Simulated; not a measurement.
Consider the formation energy of HC6 (Cm) from the elements. Reaction: 6 C (graphite) + 1/2 H2 (gas) → HC6 (Cm). A negative value means that the right-hand side lies lower. The value is per atom of the solid.

HC6 (Cm), 14 atoms in the cell; this is a structure built by hand that this text hasn't matched to a measured one, k-point mesh 14×14×6 on the run's own vectors.
```yaml
crystal:
  lattice:
    - [0.00000, 2.46731, 0.00000]
    - [6.42221, -1.23365, -0.12914]
    - [0.13553, 0.00000, -7.55300]
  atoms:
    - { symbol: C, position: [0.98440, 0.96879, 0.99915] }
    - { symbol: C, position: [0.42880, 0.85761, 0.99935] }
    - { symbol: C, position: [0.01614, 0.03228, 0.46578] }
    - { symbol: C, position: [0.89953, 0.79906, 0.48592] }
    - { symbol: C, position: [0.31776, 0.63552, 0.99951] }
    - { symbol: C, position: [0.76228, 0.52457, 0.99961] }
    - { symbol: C, position: [0.34591, 0.69183, 0.49579] }
    - { symbol: C, position: [0.23293, 0.46585, 0.51624] }
    - { symbol: C, position: [0.65124, 0.30248, 0.99954] }
    - { symbol: C, position: [0.09566, 0.19132, 0.99934] }
    - { symbol: C, position: [0.67929, 0.35858, 0.52622] }
    - { symbol: C, position: [0.56273, 0.12546, 0.54664] }
    - { symbol: H, position: [0.03866, 0.07731, 0.32317] }
    - { symbol: H, position: [0.54023, 0.08046, 0.68919] }
```

C (graphite, P6₃/mmc), 4 atoms in the cell, k-point mesh 18×18×6 on the run's own vectors. Conventional cell: a = b = 2.465 Å, c = 6.741 Å, α = β = 90.00°, γ = 120.00°.

An isolated H2 molecule (singlet) in a box of 11 × 11 × 13 Å.

All numbers come from an electronic-structure code, plane waves with PAW, its PAW set soft_1, cutoff 420 eV, 500 eV for r2SCAN. The structures are at rest with PBE+D3(BJ); other levels are single points on them. HSE06 runs on coarser k-point meshes, mended by the PBE difference between the two meshes. Some cells are metallic or hold partly filled levels, where a hybrid on a coarse mesh is less sure. Neutral cells; Fermi-Dirac smearing of at most 0.05 eV in the solids, energies taken to zero width. The lattices are those relaxed with PBE+D3(BJ), so at other levels the solids can be strained, which adds to the spread. A dispersion term (D3(BJ), or D4 for r2SCAN) was computed beside these levels and is taken off wherever the name lacks it. Space groups of crystals are read within 0.01 Å. Nuclei at rest; no vibrational terms. No structure search was made; lower ones may exist. HC6 (Cm) is metallic or partly filled with PBE. With HSE06 no partly filled levels showed, but this may come from its coarser mesh: every second layer is bare graphene, whose band crossing such a mesh can miss. No starting moments were set, so magnetic order wasn't looked for.

Question: What is the computed value (PBE)?

Answer: 0.02 eV/atom, for 6 C (graphite) + 1/2 H2 (gas) → HC6 (Cm).

Question: How does the value move with the functional?

Answer: 
```tsv
Level	value (eV/atom)	less PBE
PBE+D3(BJ)	0.03	0.01
r2SCAN+D4	0.03	0.01
HSE06	0.02	0.00
```

The levels shown span only 0.01 eV/atom, too little to tell them apart.
